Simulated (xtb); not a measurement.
xtb 6.7.1, GFN1-xTB: Cu(fmdH)(nacnac) (CC1=CC(C)=[N](C)->[Cu]2([NH]C=[NH]->2)[N]1C), charge 0, multiplicity 2, 29 atoms. The geometry is a generated start, not checked to be a minimum at this level.

- method = GFN1-xTB
- --acc = 1 (default)
- --etemp (K) = 300 (default)
- detailed input (--input) = none: ANC optimiser, Lindh (1995) Hessian, microcycle=20, maxdispl=1.0, hlow=0.01 (default)
- basis functions = 90
- valence electrons = 79

```xyz
29

Cu     0.9403    -0.8087     0.1153
C      2.7145    -2.4119    -0.2526
N      1.4529    -2.6760    -0.4508
N      2.9158    -1.2184     0.2335
H      3.5177    -3.1260    -0.4604
H      1.2029    -3.5625    -0.8636
H      3.8675    -0.9170     0.3835
C     -3.2795    -0.3743    -0.1897
C     -1.8034    -0.0838    -0.0654
C     -1.4089     1.2373    -0.2794
C     -0.1428     1.8016    -0.1292
C     -0.0491     3.2925    -0.3483
N      0.9322     1.1248     0.2046
C      2.1738     1.8197     0.4626
N     -0.9778    -1.0565     0.2408
C     -1.4927    -2.3815     0.4990
H     -3.8229     0.5074    -0.5131
H     -3.4475    -1.1747    -0.9080
H     -3.6822    -0.6951     0.7699
H     -2.1965     1.9206    -0.5573
H     -0.9608     3.6701    -0.7989
H      0.1013     3.8074     0.6001
H      0.7886     3.5298    -0.9996
H      2.8075     1.1804     1.0698
H      2.7013     2.0387    -0.4712
H      2.0119     2.7571     0.9991
H     -1.8835    -2.8432    -0.4145
H     -2.2948    -2.3563     1.2432
H     -0.6858    -3.0016     0.8802
```

Charge 0 and multiplicity 2 are set for this test and not shown to be the ground state. GFN-xTB has no spin term: --uhf 1 sets the occupations alone.

The structure is relaxed from this start with --opt LEVEL for the levels crude, sloppy, loose, lax, normal, tight, vtight, extreme, once each. Up to the end of the extreme run atoms move by at most 1.2 Å along an axis.

Problem. What is the loosest level that ends within 1 meV of the extreme run, and how many cycles does it take?

Solution. normal: 35 cycles against 68, ending 0.52 meV above.

```json
[
 {"level": "crude", "cycles": "13", "energy above the extreme run (meV)": "38", "gradient norm (eV/Å)": "0.23"},
 {"level": "sloppy", "cycles": "21", "energy above the extreme run (meV)": "6.9", "gradient norm (eV/Å)": "0.19"},
 {"level": "loose", "cycles": "22", "energy above the extreme run (meV)": "5.9", "gradient norm (eV/Å)": "0.065"},
 {"level": "lax", "cycles": "24", "energy above the extreme run (meV)": "4.3", "gradient norm (eV/Å)": "0.11"},
 {"level": "normal", "cycles": "35", "energy above the extreme run (meV)": "0.52", "gradient norm (eV/Å)": "0.012"},
 {"level": "tight", "cycles": "42", "energy above the extreme run (meV)": "0.18", "gradient norm (eV/Å)": "0.0069"},
 {"level": "vtight", "cycles": "65", "energy above the extreme run (meV)": "under 0.01", "gradient norm (eV/Å)": "0.0010"},
 {"level": "extreme", "cycles": "68", "energy above the extreme run (meV)": "—", "gradient norm (eV/Å)": "0.00095"}
]
```
